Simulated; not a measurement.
Structures of equal composition on the (100) surface of rock-salt TiC: a layer of Pt, one atom over each C; a layer of Pt, one atom over each Ti. The slabs share one bottom face, and each structure is named by its start. These are constructed structures in small cells; real faces may alloy, dewet or reconstruct in larger ones, and not all known structures of the face are among them. Slabs of about 13 Å with all that they carry, Fermi-Dirac smearing of 0.1 eV. Bottom of the slabs: a bare face, its two planes held. Relaxed from the named starts with such symmetry as they have, on meshes of like density; energies extrapolated to zero smearing; no spin-orbit coupling, no U. Spin-polarised runs, if any, are marked in brackets, and their order is one that fits the cell; the others ran without spin.

Host crystal: rock-salt TiC, a metal or without a clear band gap (PBE).

These are PBE (plane waves to 420 eV, PAW) values and carry that method's errors.

Rank these by energy per 1x1 cell (lowest first), as PBE gives it.

a layer of Pt, one atom over each C (0.000 eV), a layer of Pt, one atom over each Ti (1.441 eV)
